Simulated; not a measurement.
Consider Cs in the bcc (W type) structure (space group Im-3m, No. 229; relaxed with 0.1 eV smearing).

```
Cs
1.0
   -3.00358     3.00358     3.00358
    3.00358    -3.00358     3.00358
    3.00358     3.00358    -3.00358
Cs
1
Direct
  0.00000   0.00000   0.00000
```

Cartesian axes are those of the cell as printed.

The values are results of DFT with PBEsol, PAW potentials and a 420 eV plane-wave cutoff, no SOC, not measurements.

The change: the cell is stretched by 1.00 % along z with no lateral relaxation, atoms relaxed at fixed cell.

Question: Predict the new stress.

Answer: The stress (xx, yy, zz, yz, xz, xy; compression positive) amounts to (-0.018, -0.018, -0.021, 0, 0, 0) GPa.

Question: Predict the new energy relative to the base.

Answer: The energy hardly moves.

Only the changed cell carries an imposed strain. Stability against distortions was not tested. All final runs are without spin polarisation.
